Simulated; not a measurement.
Here is the system:

```
BaTiO3
1.0
    3.96741    -0.00522    -0.00522
   -0.00522     3.96741    -0.00522
   -0.00522    -0.00522     3.96741
Ba Ti O
1 1 3
Direct
  0.50000   0.50000   0.50000
  0.00000   0.00000   0.00000
  0.50000   0.00000   0.00000
  0.00000   0.50000   0.00000
  0.00000   0.00000   0.50000
```

All values below come from PBEsol with spin-orbit coupling, rigid bands (plane waves, PAW). Condition of this run: uniaxial stress along [111] of 1 GPa (compression positive) (the target of the relaxation). Geometry: cell and atoms relaxed with PBEsol, then loaded as said.

### Question
What conductivity effective mass do dilute electrons have at 300 K?

### Answer
0.70 mₑ.

### Question
Predict the hole conductivity mass (n e² τ/σ) at 300 K, with σ averaged over directions.

### Answer
1.88 mₑ.

### Question
And the band gap?

### Answer
1.80 eV at this level; semilocal functionals usually fall short of the measured gap.

Rigid bands, one relaxation time for all states, no polarons.

This is the cubic, paraelectric perovskite form of BaTiO3, which is stable only at high temperature, slightly distorted by the load (space group R-3m). Ti sits at the centre of its octahedron by symmetry, without the ferroelectric displacement of the tetragonal form stable at room temperature and pressure (space group No. 99).
